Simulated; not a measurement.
System: Nb vacancy in NbAs (I4_1md) (neutral cell). Calculation: PBE, PAW (plane waves to 420 eV).

Settings: 48 host sites, the relaxed PBE lattice, a 2×2×2 k-point mesh shifted by half a step, smearing 0.10 eV, spin-restricted, no image-charge correction. No zero-point or tunnelling terms. Forms of the defect that were not tried may lie lower.

Barriers: single points on a 3×4×3 k-point mesh shifted by half a step at the bands' geometries (they differ from the bands' own by up to 0.05 eV, and are uncertain by about as much).

Relaxed starting cell (atoms counted from 1):

```xyz
47
Lattice="10.4212 0.0000 0.0000 0.0000 6.9475 0.0000 0.0000 0.0000 11.7511" Properties=species:S:1:pos:R:3 pbc="T T T"
Nb     1.7302     5.2118    11.7273
Nb     5.2071     1.7380    11.7452
Nb     5.1716     5.2119    11.7349
Nb     8.6746     1.7381    11.7454
Nb     8.7103     5.2118    11.7348
Nb     1.7303     0.0160     2.9779
Nb     1.7302     3.4599     2.9780
Nb     5.1953     0.0179     2.9405
Nb     5.1954     3.4579     2.9405
Nb     8.6864     0.0179     2.9406
Nb     8.6863     3.4580     2.9405
As     0.0295     0.0177    10.8125
As     0.0291     3.4586    10.8124
As     3.4315     0.0173    10.8122
As     3.4316     3.4589    10.8121
As     6.9411    -0.0085    10.7853
As     6.9408     3.4846    10.7854
As     0.0021     1.7380     1.9034
As     0.0282     5.2117     1.9909
As     3.4584     1.7379     1.9034
As     3.4322     5.2116     1.9909
As     6.9409     1.7378     1.9749
As     6.9410     5.2117     1.9640
Nb    -0.0065    -0.0021     5.8871
Nb    -0.0065     3.4781     5.8871
Nb     3.4668    -0.0021     5.8871
Nb     3.4668     3.4781     5.8870
Nb     6.9408    -0.0022     5.8730
Nb     6.9408     3.4782     5.8730
Nb    -0.0543     1.7379     8.8276
Nb    -0.0051     5.2118     8.8333
Nb     3.5148     1.7380     8.8275
Nb     3.4656     5.2118     8.8330
Nb     6.9408     1.7382     8.8144
Nb     6.9409     5.2117     8.8146
As     1.7301     1.7380     4.9404
As     1.7301     5.2117     4.9353
As     5.1990     1.7380     4.9213
As     5.2045     5.2117     4.9044
As     8.6826     1.7380     4.9213
As     8.6771     5.2117     4.9046
As     1.7302     0.0330     7.8731
As     1.7302     3.4429     7.8730
As     5.2076    -0.0105     7.8512
As     5.2076     3.4867     7.8512
As     8.6741    -0.0105     7.8513
As     8.6741     3.4867     7.8513
```

End state 1 differs by these moves (Å; atoms that move under 0.08 Å are left out):

```csv
atom,element,Δx,Δy,Δz
1,Nb,0.00,0.07,0.05
7,Nb,0.00,-1.78,-2.96
18,As,0.00,0.05,0.10
20,As,0.00,0.05,0.10
36,As,0.00,0.02,-0.12
37,As,0.00,-0.01,-0.12
```

**Question.** Give the forward and backward barriers to end state 1 at the level PBE, PAW.

**Answer.** forward 2.88 eV, backward 2.83 eV; at the saddle point atom 7 has neighbours 2 As at 2.49, 2 As at 2.73, 2 As at 2.85; Nb at 2.71 Å. The saddle point's order was not checked, and it lies on a symmetry element of the cell, where a band can be held.
